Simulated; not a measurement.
GaAs under load (space group F-43m), PBEsol with spin-orbit coupling, rigid bands run with an electronic-structure code. Condition of this run: hydrostatic pressure 2 GPa (the target of the relaxation). Band gap 0.52 eV, N_c = 1.91e17 cm⁻³ and N_v = 1.12e19 cm⁻³ at 300 K, conductivity masses of 0.0420 mₑ (electrons) and 0.392 mₑ (holes). Take k_BT = 0.02585 eV.

Q: Find the intrinsic carrier density and the intrinsic Fermi level.

A: n_i = √(N_c N_v) exp(−E_g/2k_BT) = 1.46e18 × exp(−10.06) = 6.3e13 cm⁻³. The level lies (k_BT/2) ln(N_v/N_c) = 53 meV from mid-gap (positive towards the conduction band). Each 0.1 eV added to the gap lowers n_i by a factor of 6.9.

Q: A film of it is 8 nm thick. Estimate the confinement energies in an infinite well.

A: ħ²π²/(2m t²) = 0.376 eV·nm²/(m/mₑ × t²) gives 140 meV for electrons and 15.0 meV for holes, so the gap would widen to about 0.67 eV. Finite barriers and nonparabolic bands lower this, and with several valleys or bands the heaviest mass along the normal sets the lowest level, not this average.

Q: What thermal injection velocity √(2k_BT/πm) limits a ballistic channel?

A: 2.63e7 cm/s for electrons and 8.59e6 cm/s for holes, a ratio of √(m_h/m_e) = 3.06, for dilute carriers.

Rigid bands with the computed gap, which PBEsol puts far below the measured one, so the real n_i is lower by orders of magnitude; masses take one relaxation time for all states.
